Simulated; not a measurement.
For L1₂ (Cu3Au-type) Pt3Co, PBE (plane waves, PAW) gives:

equilibrium lattice constant a: 3.885 Å
magnetic moment on the Co site: 2.01 μB

Q: What does B3LYP (VWN-RPA form) (PAW) give for the same quantities?

A: 
- lattice constant a: 3.945 Å (increases by 1.5 %)
- magnetic moment on the Co site: 2.42 μB (grows by 0.41 μB)

Changes are worked out from the printed values.

Unless a cell is named, each level is at its own relaxed cell (PBE 14.66, B3LYP (VWN-RPA form) 15.35 Å³/atom).

Levels without +SOC leave out spin–orbit coupling, which shifts energies and cells of such heavy elements.

Spin-polarised runs: PBE (parallel moments), B3LYP (VWN-RPA form) (parallel moments).

The program's density-functional and Hartree–Fock values are scalar-relativistic unless marked +SOC, with PAW data made under PBE.
